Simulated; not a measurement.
A structure of (Si,Ge,C) alloy cell C13Ge8Si11 (diamond start) off equilibrium:

```yaml
crystal:
  lattice:
    - [-4.87557, 5.13868, 5.03331]
    - [4.70628, -4.81287, 4.53732]
    - [4.69781, 4.62794, -4.71043]
  atoms:
    - { symbol: Si, position: [0.98638, 0.27341, 0.70593] }
    - { symbol: C, position: [0.03269, 0.49115, 0.48319] }
    - { symbol: C, position: [0.97587, 0.71538, 0.17606] }
    - { symbol: Ge, position: [0.26103, 0.96654, 0.72972] }
    - { symbol: Si, position: [0.99104, 0.97959, 0.01448] }
    - { symbol: Si, position: [0.20395, 0.24458, 0.45700] }
    - { symbol: Si, position: [0.25297, 0.47699, 0.25562] }
    - { symbol: Ge, position: [0.45281, 0.72729, 0.71736] }
    - { symbol: Ge, position: [0.18768, 0.77546, 0.94799] }
    - { symbol: Ge, position: [0.50342, 0.96765, 0.46256] }
    - { symbol: C, position: [0.64257, 0.29679, 0.37688] }
    - { symbol: C, position: [0.75721, 0.51011, 0.76439] }
    - { symbol: Si, position: [0.51805, 0.51220, 0.02913] }
    - { symbol: Si, position: [0.70120, 0.68841, 0.49958] }
    - { symbol: C, position: [0.80174, 0.09189, 0.32216] }
    - { symbol: C, position: [0.75575, 0.26749, 0.01848] }
    - { symbol: Si, position: [0.25497, 0.53328, 0.99728] }
    - { symbol: C, position: [0.18109, 0.67723, 0.66745] }
    - { symbol: Si, position: [0.20660, 0.94422, 0.41064] }
    - { symbol: Ge, position: [0.55399, 0.26213, 0.09762] }
    - { symbol: C, position: [0.19932, 0.22395, 0.22531] }
    - { symbol: Si, position: [0.51605, 0.46909, 0.73602] }
    - { symbol: C, position: [0.48681, 0.71511, 0.48108] }
    - { symbol: Ge, position: [0.73836, 0.01880, 0.02815] }
    - { symbol: C, position: [0.65618, 0.11900, 0.36660] }
    - { symbol: Si, position: [0.74399, 0.27092, 0.77796] }
    - { symbol: C, position: [0.71232, 0.48143, 0.55281] }
    - { symbol: C, position: [0.93929, 0.70559, 0.96864] }
    - { symbol: Ge, position: [0.81140, 0.80837, 0.28711] }
    - { symbol: Ge, position: [0.99106, 0.99620, 0.73223] }
    - { symbol: C, position: [0.99869, 0.29051, 0.47623] }
    - { symbol: Si, position: [0.98550, 0.49920, 0.23433] }
```

Method: PBE (plane waves to 420 eV, PAW). Scalar-relativistic, without spin–orbit coupling. Its k-point mesh 3×3×3, Fermi–Dirac width 0.01 eV.

**Question.** What forces act on the atoms (eV/Å, in the order given), and what is the pressure?

**Answer.** 
```
atom      Fx      Fy      Fz
----  ------  ------  ------
Si1    0.327   0.396   0.151
C2    -0.221   0.179   0.530
C3    -0.092   0.612   0.157
Ge4   -0.046  -0.240  -0.050
Si5    0.034   0.123   0.239
Si6   -0.726   0.952  -0.246
Si7   -0.839  -0.017   0.141
Ge8    0.761   0.576  -0.409
Ge9   -0.087   0.821   0.347
Ge10   0.022  -0.354  -0.097
C11    0.513   1.790   0.177
C12   -0.161  -0.050   0.121
Si13   0.333  -0.700   0.171
Si14   0.375  -0.322  -0.080
C15   -0.205  -0.625  -0.369
C16    0.087   0.567   0.390
Si17  -0.093   0.630   0.049
C18    0.050   0.455   0.028
Si19   0.086  -0.553   0.420
Ge20  -0.412  -0.954   0.232
C21    0.610  -0.262   0.466
Si22   0.351  -0.413  -0.708
C23   -0.233  -0.227   0.224
Ge24  -0.074  -0.336   0.075
C25   -0.179   0.148  -0.003
Si26   0.202   0.314  -0.393
C27   -1.113  -0.626  -0.778
C28    0.203  -0.350  -0.292
Ge29   0.058  -0.706   0.044
Ge30  -0.054  -0.064  -0.020
C31    0.189  -0.056   0.104
Si32   0.332  -0.705  -0.622
```

Pressure: 1.89 GPa.
